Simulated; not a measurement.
Unnamed-code run on GaCo (P1, 2 atoms in the cell): self-consistent single point

Computed with PBE, PAW files (plane waves; the unnamed code).

Input:

Unnamed-code input:
```yaml
crystal:
  lattice:
    - [2.847230, 0.000000, 0.000000]
    - [0.000000, 2.847230, 0.000000]
    - [0.000000, 0.000000, 2.847230]
  atoms:
    - { symbol: Ga, position_ang: [1.424529, 1.419711, 1.437014] }
    - { symbol: Co, position_ang: [-0.000914, 0.003904, -0.013399], spin: 3.0 }
kpoints:
  mp_grid: { grid: [7, 7, 7] }
hamiltonian:
  xc: pbe
  pseudopotentials: { paw: { folder: ./paw }, kind: paw }
magnetization:
  spin_polarized: true
scf:
  occupations: { method: fermi_dirac, width: 0.0073 Ry }
output:
  forces: true
  eigenvalues: true
  stress: true
```

The program printed (abridged):

```
WARN basis.ecutwfc = 420 eV, the default
WARN dft: RAYON_NUM_THREADS=1 ignored (pool sized by the plan → 1); use --threads N
Pseudopotentials: kind: paw
Pseudopotential: Ga, paw, valence charge 13
Pseudopotential: Co, paw, valence charge 17
Crystal: 2 atoms, lattice volume = 23.082 Å³
Basis set: ecut = 420 eV, 461 PW (Γ), exchange–correlation on 40×40×40 points (8 copies of the dense FFT grid, shifted against one another)
Bands: 21, of which v1, the nominal top of the filled ones, is band 15 counted from 1 (14 counted from 0)
Symmetry: 1 space group operations
Space group: P1 (ITA 1), of the structure as read, at distance tolerance 2.8e-5 Å
Magnetic group: BNS 1.1 (UNI 1), of the structure as read, at distance tolerance 2.8e-5 Å
k-points: 172 of 343 (time reversal used)
Initial density: superposition of atomic densities (chi_scale 0.1, normalization cell)
Starting moments: Σ|m| = 3 μB on 1 of 2 sites
Initial wavefunctions: pseudopotential atomic-orbital guess
Eigensolver: davidson
Functional: x = pbe(κ = 0.804, μ = 0.2195149727645171), c = pbe(β = 0.06672455060314922)
iter 1 solved again at ethr=1.38e-3 eV; its pass at ethr=3.10e-3 eV (dr2=4.13e-1 eV) is discarded
SCF iter   1: F=—  HF=-8908.633694 eV  |F-HF|=—  |Δ(HF+E_count)|=         —  Δρ=1.88e-1 (↑1.88e-1 ↓1.67e-1)  dr2=4.13e-1  dr2_m=6.53e0  M=0.890 μB ∫|m|=1.100 μB  β_m=0.30  ethr=1.38e-3  ⟨swp⟩=1.0  Hψ=39892  notcnv=0
Mixer restart at iter 1: flushing history
all-band conjugate gradients solve this SCF's bands
preconditioner: auto → none
SCF iter   2: F=—  HF=-8908.554582 eV  |F-HF|=—  |Δ(HF+E_count)|=   7.91e-2  Δρ=1.53e-1 (↑1.18e-1 ↓1.53e-1)  dr2=4.54e-1  dr2_m=3.82e0  M=0.790 μB ∫|m|=0.974 μB  β_m=0.65  ethr=1.38e-3  ⟨swp⟩=3.0  Hψ=12958  notcnv=0
SCF iter   3: F=—  HF=-8913.574190 eV  |F-HF|=—  |Δ(HF+E_count)|=    5.02e0  Δρ=2.41e-1 (↑2.41e-1 ↓1.02e-1)  dr2=1.82e1  dr2_m=1.08e0  M=0.077 μB ∫|m|=0.214 μB  β_m=0.22  ethr=1.38e-3  ⟨swp⟩=4.4  Hψ=20176  notcnv=0  defer=146  recentre
SCF iter   4: F=—  HF=-8909.460357 eV  |F-HF|=—  |Δ(HF+E_count)|=    4.11e0  Δρ=9.15e-2 (↑7.75e-2 ↓9.15e-2)  dr2=1.15e-1  dr2_m=1.49e0  M=0.371 μB ∫|m|=0.507 μB  β_m=0.36  ethr=1.38e-3  ⟨swp⟩=4.1  Hψ=20301  notcnv=0  defer=263
SCF iter   5: F=—  HF=-8909.612742 eV  |F-HF|=—  |Δ(HF+E_count)|=   1.52e-1  Δρ=3.64e-2 (↑2.82e-2 ↓3.64e-2)  dr2=1.31e-2  dr2_m=2.15e-1  M=0.094 μB ∫|m|=0.153 μB  β_m=0.47  ethr=3.84e-4  ⟨swp⟩=3.0  Hψ=16596  notcnv=0  defer=318
SCF iter   6: F=—  HF=-8909.682475 eV  |F-HF|=—  |Δ(HF+E_count)|=   6.97e-2  Δρ=4.19e-3 (↑2.29e-3 ↓4.19e-3)  dr2=4.01e-4  dr2_m=2.08e-3  M=0.136 μB ∫|m|=0.198 μB  β_m=0.70  ethr=4.38e-5  ⟨swp⟩=2.4  Hψ=15767  notcnv=0  defer=308
SCF iter   7: F=—  HF=-8909.687616 eV  |F-HF|=—  |Δ(HF+E_count)|=   5.14e-3  Δρ=7.83e-3 (↑7.83e-3 ↓4.75e-3)  dr2=1.44e-3  dr2_m=8.31e-3  M=0.103 μB ∫|m|=0.142 μB  β_m=0.70  ethr=1.34e-6  ⟨swp⟩=2.0  Hψ=12595  notcnv=0  defer=308
SCF iter   8: F=—  HF=-8909.688068 eV  |F-HF|=—  |Δ(HF+E_count)|=   4.52e-4  Δρ=5.76e-3 (↑5.76e-3 ↓1.63e-3)  dr2=2.88e-3  dr2_m=2.85e-3  M=0.069 μB ∫|m|=0.092 μB  β_m=0.85  ethr=1.34e-6  ⟨swp⟩=2.0  Hψ=11960  notcnv=0  defer=308
SCF iter   9: F=—  HF=-8909.688340 eV  |F-HF|=—  |Δ(HF+E_count)|=   2.72e-4  Δρ=3.17e-3 (↑3.17e-3 ↓1.57e-3)  dr2=4.67e-4  dr2_m=1.18e-3  M=0.040 μB ∫|m|=0.051 μB  β_m=0.92  ethr=1.34e-6  ⟨swp⟩=2.1  Hψ=12007  notcnv=0  defer=308
SCF iter  10: F=—  HF=-8909.688343 eV  |F-HF|=—  |Δ(HF+E_count)|=   3.19e-6  Δρ=6.75e-4 (↑6.60e-4 ↓6.75e-4)  dr2=9.79e-7  dr2_m=9.39e-5  M=0.010 μB ∫|m|=0.013 μB  β_m=0.92  ethr=1.34e-6  ⟨swp⟩=2.1  Hψ=10161  notcnv=0  defer=296
SCF iter  11: F=—  HF=-8909.688340 eV  |F-HF|=—  |Δ(HF+E_count)|=   2.86e-6  Δρ=1.71e-4 (↑1.15e-4 ↓1.71e-4)  dr2=6.93e-7  dr2_m=4.26e-6  M=0.003 μB ∫|m|=0.003 μB  β_m=0.91  ethr=3.26e-9  ⟨swp⟩=2.1  Hψ=12789  notcnv=0  defer=296
SCF iter  12: F=—  HF=-8909.688341 eV  |F-HF|=—  |Δ(HF+E_count)|=   1.53e-7  Δρ=7.99e-5 (↑7.99e-5 ↓1.68e-5)  dr2=9.20e-7  dr2_m=4.21e-7  M=0.001 μB ∫|m|=0.001 μB  β_m=0.85  ethr=2.31e-9  ⟨swp⟩=2.5  Hψ=12834  notcnv=0  defer=296
SCF iter  13: F=—  HF=-8909.688341 eV  |F-HF|=—  |Δ(HF+E_count)|=   6.00e-8  Δρ=1.28e-5 (↑1.28e-5 ↓5.91e-6)  dr2=1.02e-8  dr2_m=1.76e-8  M=-0.000 μB ∫|m|=0.000 μB  β_m=0.82  ethr=2.31e-9  ⟨swp⟩=2.0  Hψ=10124  notcnv=0  defer=296
SCF iter  14: F=—  HF=-8909.688341 eV  |F-HF|=—  |Δ(HF+E_count)|=   8.33e-9  Δρ=6.50e-6 (↑6.50e-6 ↓1.49e-6)  dr2=1.01e-8  dr2_m=1.37e-9  M=-0.000 μB ∫|m|=0.000 μB  β_m=0.71  ethr=3.38e-11  ⟨swp⟩=3.0  Hψ=12666  notcnv=0  defer=296
SCF iter  15: F=—  HF=-8909.688341 eV  |F-HF|=—  |Δ(HF+E_count)|=  2.62e-10  Δρ=1.16e-6 (↑1.16e-6 ↓1.09e-6)  dr2=4.24e-12  dr2_m=2.66e-10  M=-0.000 μB ∫|m|=0.000 μB  β_m=0.81  ethr=3.37e-11  ⟨swp⟩=1.9  Hψ=8274  notcnv=0  defer=296
SCF iter  16: F=-8909.688341 eV  HF=-8909.688341 eV  |F-HF|=7.28e-12  |Δ(HF+E_count)|=  1.46e-11  Δρ=1.04e-7 (↑1.03e-7 ↓1.04e-7)  dr2=4.68e-12  dr2_m=3.76e-13  M=0.000 μB ∫|m|=0.000 μB  ethr=1.00e-12  ⟨swp⟩=5.2  Hψ=24666  notcnv=0
SCF 1 converged in 16 iterations: F = -8909.688341 eV  dr2 = 4.68e-12
WARN: the starting moments were not kept: the SCF closed with an absolute magnetisation of 3.2e-6 μB, where they sum to 3 μB in size (1 site) …
SCF converged after 16 iterations
Magnetization: 0.0000 μB (15.0000 up, 15.0000 down)
Absolute magnetization: 0.0000 μB (∫|ρ↑−ρ↓|, with the PAW one-centre terms)
Spin contamination: 0.0000 ħ² per cell (⟨S²⟩ above its minimum at these occupations)
Per-site moments (μB) at R_I (Å): [(-8.999578710698381e-8, 1.0084832417260434), (3.0268537660824807e-6, 1.0084832417260434)]
Free energy (F): -8909.688341 eV
Harris-Foulkes:  -8909.688341 eV  (|F-HF|=7.28e-12)
Internal energy: -8909.646247 eV  (E = F + TS)
E sigma→0 (E₀):  -8909.667294 eV
Entropy (-TS):   -0.042094 eV (-21.047 meV/atom)
Fermi energy:    17.570599 eV
--- Per-component energies (eV) ---
  E_band       = -198.534316
  E_kinetic    = 411.000473
  E_local      = -3713.619823  (includes V_loc(G=0)·N_el)
  E_nonlocal   = 349.096312
  E_hartree    = 1954.937308
  E_xc         = -157.169896
  E_vxc        = -177.014573  (∫ρ·V_xc dr)
  E_paw        = -3571.784698  (= ΣΔE_a)
  E_vpaw       = -977.871143  (= ΣTr[D̂ρ^β])
  E_aug_tail   = -0.000212  (compensation charges beyond the density's cutoff)
  E_ewald      = -4182.105711
  E_smearing   = -0.042094  (= −TS)
  E_closure    = 0.000000  (closes the sum)
  Σ components = -8909.688341   (vs F -8909.688341, Δ=0.00e0)
--- Forces (eV/Å), atoms counted from 1 ---
  atom   1  Ga    -0.01317896     0.05627688    -0.19256953
  atom   2  Co     0.01317894    -0.05627682     0.19256935
  max |Σ_I F_I| component: 1.84e-7 eV/Å
--- Stress (GPa, compression-positive) ---
        7.244884      -0.003011       0.010302
       -0.003011       7.239715      -0.043989
        0.010302      -0.043989       7.180988
  P = ⅓ Tr σ = 7.2219 GPa (72.219 kbar)
  The stress holds the Pulay correction. Without it, at fixed plane waves, as pw.x and ABINIT print it: P = 7.0852 GPa
--- Band table (eV; the first three rows and the last of 344) ---
  k-point 0 ↑: bands = ["-77.1380", "-40.4465", "-40.4464", "-40.4461", "2.3434", "2.3434", "2.7246", "2.7249", "2.7249", "5.1928", "14.8963", "14.8971", "16.8116", "16.8118", "16.8120", "22.8665", "22.8669", "22.8715", "28.7589", "28.7624", "30.6207"]
  k-point 1 ↑: bands = ["-77.1374", "-40.4544", "-40.4458", "-40.4458", "2.3552", "2.3986", "2.7047", "2.7047", "2.7296", "5.5893", "14.7862", "14.9383", "16.5603", "16.5604", "16.8122", "20.6245", "23.5532", "23.5535", "28.8210", "29.7692", "32.8970"]
  k-point 2 ↑: bands = ["-77.1361", "-40.4731", "-40.4444", "-40.4443", "2.3817", "2.5154", "2.6596", "2.6596", "2.7405", "6.7741", "13.7668", "15.0339", "16.0928", "16.0929", "16.8133", "18.2696", "25.3226", "25.3227", "28.9903", "30.3779", "34.7490"]
  k-point 171 ↓: bands = ["-77.1338", "-40.4866", "-40.4505", "-40.4502", "2.4829", "2.5584", "2.5885", "2.6668", "2.6938", "9.2708", "12.0322", "15.2359", "15.5034", "16.1371", "16.5732", "17.8155", "24.7071", "24.7640", "28.1167", "28.1673", "33.9948"]
```

The run converged in 16 iterations.

The starting cell comes from a database of computed structures (which also holds hypothetical and non-ambient phases and stackings), without a prior relaxation at this level. Its atoms were displaced at random from the sites of space group no. 221. The starting moments vanished: the run ended non-magnetic, which need not be the lowest state. The program warned that a starting moment was not kept. With a pressure of about 7 GPa the cell is away from its equilibrium volume at this level. The unnamed code's pressure includes its estimate of the finite-basis (Pulay) stress.

Cost on one core of a shared machine: roughly 30 s.
